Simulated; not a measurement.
A user runs the unnamed code on BeF₂ (P3_121, 9 atoms in the cell) and asks whether the run is sound. The aim is a self-consistent single point with DFT, LDA (PW92), plane waves, default PAW files made with PBE.

Cell that was meant: a = 4.6880 Å, b = 4.6880 Å, c = 5.1850 Å, α = 90.00°, β = 90.00°, γ = 120.00°.

Part of the input:

Unnamed-code input:
```yaml
    - { symbol: F, position: [0.269000, 0.419000, 0.787000] }
    - { symbol: F, position: [0.150000, 0.731000, 0.453667] }
    - { symbol: F, position: [0.581000, 0.850000, 0.120333] }
basis:
  ecutwfc: 170.0
kpoints:
  mp_grid:
    grid: [6, 6, 5]
```

Log, with long lists cut:

```
   [... lines left out ...]
PAW frozen core: F, regenerated for the run's functional, and the local potential with it
Initial density: superposition of atomic densities (neutral atoms: chi_scale 0, normalization atom), corrected by the library's trained network
Initial wavefunctions: pseudopotential atomic-orbital guess
Eigensolver: davidson
Functional: x = slater, c = lda
SCF iter   1: F=—  HF=-4931.499727 eV  |F-HF|=—  |Δ(HF+E_count)|=         —  Δρ=3.97e-1  dr2=6.05e1  ethr=1.77e-3  ⟨swp⟩=6.2  Hψ=4193  notcnv=0  defer=41
all-band conjugate gradients solve this SCF's bands
preconditioner: auto → Resta (q_TF=auto, 2.419 Å⁻¹)
SCF iter   2: F=—  HF=-4904.996973 eV  |F-HF|=—  |Δ(HF+E_count)|=    2.65e1  Δρ=1.11e-1  dr2=2.68e0  ethr=1.77e-3  ⟨swp⟩=3.9  Hψ=2628  notcnv=0  defer=84
   [... lines left out ...]
SCF iter   5: F=—  HF=-4903.477812 eV  |F-HF|=—  |Δ(HF+E_count)|=   1.36e-3  Δρ=2.53e-4  dr2=3.83e-5  ethr=8.26e-6  ⟨swp⟩=2.1  Hψ=1327  notcnv=0  defer=80
SCF iter   6: F=—  HF=-4903.477826 eV  |F-HF|=—  |Δ(HF+E_count)|=   1.40e-5  Δρ=3.11e-5  dr2=8.96e-7  ethr=7.99e-8  ⟨swp⟩=1.7  Hψ=1276  notcnv=0  defer=80
SCF iter   7: F=-4903.477827 eV  HF=-4903.477827 eV  |F-HF|=1.57e-8  |Δ(HF+E_count)|=   6.46e-7  Δρ=7.66e-6  dr2=7.60e-8  ethr=2.08e-10  ⟨swp⟩=11.7  Hψ=4396  notcnv=0
SCF 1 converged in 7 iterations: F = -4903.477827 eV  dr2 = 7.60e-8
Free energy (F): -4903.477827 eV
Internal energy: -4903.477827 eV  (E = F + TS)
E sigma→0 (E₀):  -4903.477827 eV
Fermi energy:    2.328839 eV
--- Forces (eV/Å), atoms counted from 1 ---
  atom   1  Be     0.00232270    -0.00000000    -0.00000000
  atom   2  Be    -0.00116135     0.00201152    -0.00000000
  atom   3  Be    -0.00116135    -0.00201152    -0.00000000
  atom   4  F      0.25047336    -0.07399664    -0.22528569
  atom   5  F     -0.06115371     0.25391462    -0.22528569
  atom   6  F     -0.18931965    -0.17991798    -0.22528569
  atom   7  F     -0.18931965     0.17991798     0.22528569
  atom   8  F      0.25047336     0.07399664     0.22528569
  atom   9  F     -0.06115371    -0.25391462     0.22528569
--- Stress (GPa, compression-positive) ---
      -14.705101       0.000000      -0.000000
        0.000000     -14.705101       0.000000
       -0.000000       0.000000     -14.326749
  P = ⅓ Tr σ = -14.5790 GPa (-145.790 kbar)
  The stress holds the Pulay correction. Without it, at fixed plane waves, as pw.x and ABINIT print it: P = -574.3361 GPa
```

**Question.** Can these results be used? Check the input.

**Answer.** The run is not sound. The fault is a basis or grid far too coarse for these potentials. The error of an incomplete plane-wave basis or grid does not cancel at such settings. To fix it, restore the cutoff that the potentials need and check convergence. The run converged in 7 iterations without an error; against the sound input the free energy rises by 15.2 eV/atom, the pressure goes from -0.16 to -14.58 GPa, the largest force goes from 0.134 to 0.345 eV/Å and the gap on the mesh goes from 8.250 to 7.451 eV. At a fixed set of plane waves, without the program's Pulay estimate, the pressure is -574.34 GPa against -1.14 GPa.

The sound input it was made from differs as follows (other fixes are possible):
```diff
-basis:
-  ecutwfc: 170.0
```

With that input, the run converged in 6 iterations: free energy E − TS (on the zero of these files) -5040.0476 eV; top of the valence band (on the code's own zero) -1.78 eV; gap on the k-point mesh 8.25 eV; pressure -0.16 GPa; largest force (vector length) 0.134 eV/Å (DFT, LDA (PW92), plane waves, default PAW files made with PBE).

On the sound input: the starting cell comes from a database of published, mostly measured structures (it also holds non-ambient and calculated ones), without a prior relaxation at this level. The unnamed code's pressure includes its estimate of the finite-basis (Pulay) stress. Without the estimate this run gives -1.14 GPa.
